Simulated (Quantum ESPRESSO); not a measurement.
## Refining one setting for Sr4As2O (I4/mmm, 7 atoms in the cell)

Sr4As2O is modelled in the tetragonal space group I4/mmm (No. 139), Pearson symbol tI14. Cell: a = 4.8578 Å, b = 4.8578 Å, c = 16.3489 Å, α = 90.00°, β = 90.00°, γ = 90.00°. Sr1 on 4e has 1 O at 2.833 Å and 1 As at 3.120 Å and 4 As at 3.489 Å. Sr2 on 4c is surrounded by 2 O at 2.429 Å and 4 As at 3.291 Å (octahedral). As on 4e sees 1 Sr at 3.120 Å and 4 Sr at 3.291 Å and 4 Sr at 3.489 Å. O on 2b has 4 Sr at 2.429 Å and 2 Sr at 2.833 Å (octahedral). (Neighbours: up to the widest gap in distance over summed covalent radii, below 1.35, at either atom; cation-cation and far metal-metal contacts left out.)
(The calculation used a cell of 7 atoms; values per cell refer to that cell.)

Computed with LDA (PZ), GBRV 1.5 ultrasoft (LDA) pseudopotentials (plane waves; Quantum ESPRESSO 7.5).

The starting cell comes from a database of computed structures (which also holds hypothetical and non-ambient phases and stackings), without a prior relaxation at this level. In the base run, with a pressure of about -3 GPa the cell is away from its equilibrium volume at this level. The shifted mesh does not hold Γ, so a gap read on it misses any band edge there.

Held fixed: ecutwfc = 40 Ry; ecutrho = 200 Ry; occupations = fixed; potentials = {Sr: sr_lda_v1.uspp.F.UPF, As: as_lda_v1.uspp.F.UPF, O: o_lda_v1.2.uspp.F.UPF}; nbnd = 36; conv_thr = 1e-10 Ry; mixing_beta = 0.4.

ΔF is the free energy per atom less that of the last row (automatic 7 7 7 1 1 1).

| K_POINTS | ΔF (meV/atom) | pressure (GPa) | largest force (eV/Å) | gap on the mesh (eV) | k-points | plane waves |
|---|---|---|---|---|---|---|
| automatic 1 1 1 1 1 1 | 1030.0 | 3.92 | 1.831 | 0.836 | 1 | 5596 |
| automatic 2 2 2 1 1 1 | 74.1 | -2.87 | 0.182 | 1.223 | 3 | 5569 |
| automatic 3 3 3 1 1 1 | 9.2 | -3.24 | 0.064 | 1.106 | 6 | 5596 |
| automatic 4 4 4 1 1 1 | 2.9 | -3.25 | 0.057 | 1.150 | 11 | 5571 |
| automatic 5 5 5 1 1 1 | 0.91 | -3.26 | 0.058 | 1.110 | 18 | 5596 |
| automatic 7 7 7 1 1 1 | 0.00 | -3.26 | 0.059 | 1.110 | 40 | 5596 |

Energy within 2 meV/atom of the last row: from K_POINTS = automatic 5 5 5 1 1 1 on; the one before it is off by 2.9 meV/atom. Only the last setting checks this, so the series should go further.

Pressure within 0.5 GPa of the last row: from K_POINTS = automatic 2 2 2 1 1 1 on; the one before it is off by 7.2 GPa. The value it settles on is -3.3 GPa at this level of theory and with the other settings as held.

Gaps are taken between levels on the mesh.
